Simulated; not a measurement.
Start from MgSe in the rock salt structure (space group Fm-3m, No. 225; a = 5.4722 Å). Axes: x, y, z lie along the cube axes.

Structures relaxed with r2SCAN (PAW, spin-orbit coupling left out).

Base:

Simulated powder pattern, Cu Kα, λ = 1.54184 Å (kinematic, ideal powder, no thermal factors, no anomalous dispersion; the 8 strongest lines at most, above 2 %, up to 2θ = 90°):

| 2θ (°) | I/Imax (%) | hkl |
|---|---|---|
| 28.25 | 51 | (111) |
| 32.73 | 100 | (200) |
| 46.97 | 71 | (220) |
| 55.71 | 23 | (311) |
| 58.42 | 24 | (222) |
| 68.60 | 11 | (400) |
| 78.11 | 31 | (420) |
| 87.29 | 23 | (422) |

After one change:

Simulated powder pattern, Cu Kα, λ = 1.54184 Å (kinematic, ideal powder, no thermal factors, no anomalous dispersion; the 8 strongest lines at most, above 2 %, up to 2θ = 90°):

```csv
2θ (°),I/Imax (%)
27.74,39
28.57,12
32.39,100
45.91,37
46.99,35
57.30,19
76.35,16
77.96,15
```

Question: Name the change that was made.
A) biaxial strain +2.17 %, plane normal [111], relaxed out of plane
B) biaxial strain +1.48 %, plane normal [001], relaxed out of plane
C) biaxial strain +2.61 %, plane normal [001], relaxed out of plane
D) isotropic strain −1.32 %

Answer: A, biaxial strain +2.17 %, plane normal [111], relaxed out of plane. Its volume per atom is 21.14 Å³ against 20.48 Å³, and its space group is R-3m (No. 166).

No phonon test of stability was made.
